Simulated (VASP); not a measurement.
Sn: energy against strain

Sn (diamond, Fd-3m, 35.363 Å³/atom and stress up to 0.03 GPa in the relaxed cell, cube axes along x, y and z) under a strain ε along a cube axis (axis z), the other axes held. r2SCAN in VASP (plane waves, PAW), 480 eV, 8×8×8 Γ-centred mesh, Methfessel-Paxton smearing 0.10 eV; ions are relaxed, or left where forces stay under 0.02 eV/Å, within the symmetry of each cell.

Here s stands for strain and y for E less E0.

| strain (%) | E less E0 (meV/atom) |
|---|---|
| -1.50 | 1.86 |
| -1.00 | 0.87 |
| -0.50 | 0.25 |
| 0.00 | 0.00 |
| 0.50 | 0.10 |
| 1.00 | 0.56 |
| 1.50 | 1.36 |
| 3.00 | ? |

Question: Using a parabola, estimate the missing y at s = 3.00 from the other rows, showing the fit.

Answer: Least squares gives y = -0.002 - 0.1621·s + 0.7167·s². Residuals (row less fit): 0.006, -0.007, -0.008, 0.002, 0.004, 0.007, -0.007; standard error 0.008 (degrees of freedom: 4). Twice the quadratic coefficient over the volume, 2 × 0.7167 meV × 10⁴ × 0.1602 / 35.363 Å³, is the elastic constant C11 = 64.9 ± 0.3 GPa (± standard error of the fit, which holds the terms cut off). At the withheld row, y = -0.002 - 0.1621 × 3.0 + 0.7167 × 3.0² = 5.962 meV/atom. The calculation gives 5.84 meV/atom, 0.122 meV/atom below the prediction (2.1 % of the range of y in the table). The row lies outside the fitted rows, so this is an extrapolation. From the scatter of the fitted rows alone, a prediction at this place has a standard error of 0.032 meV/atom, so the miss is 3.8 times that.

A polynomial of degree 3 through the 12 other runs of the series gives 5.80 there, much closer to the calculated 5.84 than the parabola comes, so a smooth further term accounts for most of the miss. This level leaves no gap over 0.05 eV at strain -0.50, 0.00, 0.50, 1.00, 1.50, 3.00 %. Sn is here grey tin, stable below 13 °C. Rows are the converged runs of the series near zero and its far end; series whose fitted rows scatter by over a few per cent of the range, as at a crossing or softening among them, aren't shown in this form, nor equations of state whose B0' disagrees with the runs' pressures. Most that stay on the fit to the last digits aren't either.
